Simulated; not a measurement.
**TeO2: response to strain**

The reference is TeO$_{2}$ (space group P2_12_12_1, No. 19; a = 4.996 Å, b = 4.999 Å, c = 7.653 Å). Axes: x, y, z lie along a, b, c of the conventional cell.

Strains are applied to the cell and any free atomic positions relax; under biaxial strain the out-of-plane vector relaxes too; under stress the whole cell relaxes.

All numbers come from Kohn–Sham DFT with the PBE functional, run with PAW and 420 eV plane waves, no spin-orbit coupling, earlier PAW set.

Notes on the quantities. pressure: mean of the normal stresses, compression positive.

```csv
variant,band gap,smallest direct gap,pressure,width of the top valence band
base,2.90 eV,2.96 eV,0.00 GPa,0.80 eV
"biaxial strain +1.41 %, plane normal [001], relaxed out of plane",2.78 eV,2.91 eV,(withheld),0.91 eV
"biaxial strain +4.23 %, plane normal [001], relaxed out of plane",2.49 eV,2.75 eV,-1.35 GPa,1.17 eV
isotropic strain +2.17 %,2.77 eV,2.87 eV,(withheld),0.96 eV
uniaxial strain ε_yy = +2.56 %,2.78 eV,2.92 eV,-0.60 GPa,(withheld)
uniaxial strain ε_zz = +0.71 %,2.90 eV,2.96 eV,(withheld),0.80 eV
"uniaxial stress, 0.5 GPa compression along x",2.89 eV,2.96 eV,–,0.78 eV
tensor shear ε_xz = −1.53 %,2.89 eV,2.95 eV,0.00 GPa,–
```

### Question
Some entries are withheld; estimate them.

### Answer

- biaxial strain +1.41 %, plane normal [001], relaxed out of plane, pressure: -0.55 GPa
- isotropic strain +2.17 %, pressure: -1.34 GPa
- uniaxial strain ε_yy = +2.56 %, width of the top valence band: 0.90 eV
- uniaxial strain ε_zz = +0.71 %, pressure: -0.21 GPa

Spin-orbit coupling, missing from the scalar runs, can matter with Te. Stability under load was not tested beyond the relaxation.
